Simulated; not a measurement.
Consider this model of amorphous In12Ga6Zn6O33.

```
Ga2In4Zn2O11
1.0
    9.37336     0.38900    -0.03818
    0.38900     9.20412     0.29977
   -0.03818     0.29977     9.66094
In Ga Zn O
12 6 6 33
Cartesian
  0.41628   7.38490   7.76166
  7.29809   6.72034   9.41128
  3.79172   8.36714   8.88466
  7.51648   5.96622   6.01259
  4.83107   5.32214   1.46865
  8.89543   8.91409   4.04368
  4.68776   4.66573   4.72437
  2.94283   9.30778   3.06618
  2.16359   3.74756   2.77624
  4.48060   1.25773   5.65672
  1.50216   1.85964   9.41827
  1.07901   6.88815   1.57053
  1.18061   0.87430   6.05674
  7.46130   3.37047   0.25761
  7.94161   0.67663   0.46673
  7.88635   2.52727   4.92392
  2.55393   5.16477   9.05618
  5.31430   4.41237   7.64321
  1.34100   6.07580   4.61447
  7.13354   9.41863   7.51922
  5.89961   7.79393   3.53439
  1.22552   3.91979   6.45354
  5.20712   1.90459   2.15475
  7.99246   5.24976   3.09481
  7.60610   7.18017   4.19856
  4.36005   4.59088   9.20291
  1.96939   0.69130   7.74296
  1.69608   3.71233   8.35054
  2.57172   1.02418   4.78544
  4.64129   3.22930   6.35560
  0.08261   2.38440   6.01664
  5.42893   7.07773   0.36265
  0.50040   5.13645   2.94178
  5.41700   5.80853   6.38041
  0.29970   5.65700   6.23849
  4.76549   6.28840   3.34746
  2.49515   4.45169   4.79443
  9.40652   6.70871   9.55500
  2.53882   8.57851   0.98507
  8.96800   2.29739   0.39918
  5.17669   9.30064   7.64868
  4.67306   0.30097   3.12846
  8.61343   9.54830   8.73265
  0.52299   8.58787   6.03075
  7.61147   7.45082   7.46453
  2.49536   6.81955   8.17958
  7.18601   4.27072   4.63309
  6.40510   1.83173   0.66585
  4.46151   3.55648   2.81365
  7.09107   4.58201   8.31932
  6.63366   1.21571   5.50085
  8.61163   8.48193   1.91200
  2.62423   5.29739   1.25491
  1.57344   7.72567   3.54913
  7.06958   4.86667   1.37746
  2.31789   1.96327   1.72532
  8.46276   1.72497   3.37511
```

Methods: PBE, scalar-relativistic without spin-orbit coupling; r2SCAN, scalar-relativistic without spin-orbit coupling; HSE06, scalar-relativistic without spin-orbit coupling; PBE0, scalar-relativistic without spin-orbit coupling. Neutral PBE cell, which sets geometry, pressure and energy: sampling: a 2×2×2 Γ-centred mesh; Fermi-Dirac width 0.02 eV; no spin polarisation. Exact exchange is cut at the faces of this 9 Å cell, which leaves hybrid gaps a finite-size error.

Preparation: random packing, a CHGNet melt and quench, and a DFT relaxation. O atoms were pushed apart under 1.9 Å during the dynamics, to hinder bonds among them. The hot cell started wider than the set density and was brought back towards it in steps. It is the lowest in DFT energy of 2 quenches. It is a model cell: composition and starting density were chosen by hand, and all elements were melted together. No dispersion term was used. A short ab initio anneal came between quench and relaxation. Cooling ran many orders faster than in experiment, which tends to leave more defects and strain. A cell of this size samples the disorder only roughly. The volume was held where the preparation left it and the shape relaxed.

Q: Give the pressure, the energy against reference phases and the spacing of the highest filled and lowest empty levels.

A: 
Pressure on a 2×2×2 Γ-centred mesh: -0.61 GPa
Largest force and stress component on that mesh (the relaxation ran on the zone centre alone): 0.08 eV/Å and 0.7 GPa
Energy relative to bixbyite In2O3 + spinel ZnGa2O4 + wurtzite ZnO (lowest mix at this level among the phases computed, not always the ambient ones): 0.153 eV/atom
Level gap on a 2×2×2 Γ-centred mesh (PBE): 0.76 eV
Level gap at the zone centre (PBE): 0.80 eV
Level gap at the zone centre (r2SCAN): 1.22 eV
Level gap at the zone centre (HSE06): 2.32 eV
Level gap at the zone centre (PBE0): 3.06 eV
Distance between the nearest levels spread over more than a fifth of the atoms or a third of the atoms of their main element (six at least) (PBE, zone centre): 1.15 eV

Q: At PBE and the zone centre, how localised are the states just below and above the Fermi level (participation number: the atoms over which a state spreads)?

A: The highest filled state is spread over 8.3 atoms' worth, largest on O43, with weights by element (charge in smoothed Voronoi cells) O 0.86, Zn 0.10, In 0.02. The lowest empty state is spread over 51.6 atoms' worth, largest on In8, with weights by element (charge in smoothed Voronoi cells) O 0.53, In 0.28, Zn 0.11.

At PBE the levels at the filled edge of the gap are localised (band-tail or defect states), and the nearest spread-out levels lie 1.1 eV apart at the zone centre.

Neighbours within In-In 3.12 Å, In-Ga 2.90 Å, In-Zn 2.90 Å, In-O 2.84 Å, Ga-Ga 2.68 Å, Ga-Zn 2.68 Å, Ga-O 2.14 Å, Zn-Zn 2.68 Å, Zn-O 2.42 Å, O-O 1.58 Å count as bonded. Two cations that share two anions don't count as bonded, nor two that share one unless they lie closer than In-In 3.04 Å, In-Ga 2.82 Å, In-Zn 2.82 Å, Ga-Ga 2.61 Å, Ga-Zn 2.61 Å, Zn-Zn 2.61 Å.
